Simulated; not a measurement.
Worked sum: formation energy of Sc4N3O (Pm-3m) from the elements

Subject: the formation energy of Sc4N3O (Pm-3m) from the elements. Reaction: 4 Sc (hcp) + 1/2 O2 (gas) + 3/2 N2 (gas) → Sc4N3O (Pm-3m). Negative: the products are lower in energy. The value is per atom of the solid.

Sc4N3O (Pm-3m), 8 atoms in the cell; this is a structure built by hand that this text hasn't matched to a measured one; metallic (partly filled levels) with PBE. Conventional cell: a = b = c = 4.4946 Å, α = β = γ = 90.00°.

Setting: static, neutral cells (PAW) whose structures rest at the PBE level. The program runs with its PAW set soft_1. A dispersion term (D3(BJ), or D4 for r2SCAN) was computed beside these levels and is taken off wherever the name lacks it. Space groups of crystals are read within 0.01 Å.

Total energies of the cells in eV, at zero smearing width. They compare only within one column; the weights balance every element.

| cell | atoms | weight | PBE |
|---|---|---|---|
| Sc4N3O (Pm-3m) | 8 | +2 | -10278.09017 |
| Sc (hcp) | 2 | −4 | -4271.62448 |
| O2 (gas) | 2 | −1 | -1129.95062 |
| N2 (gas) | 2 | −3 | -768.03289 |

PBE: 2 × (-10278.09017) − 4 × (-4271.62448) − (-1129.95062) − 3 × (-768.03289) = -35.633 eV; dividing by 16 atoms gives -2.23 eV/atom.

What follows from the PBE value: A formula unit of Sc4N3O has 8 atoms, so it forms with -2.2271 × 8 = -17.817 eV, or -1719.1 kJ/mol at 96.485 kJ/mol per eV.
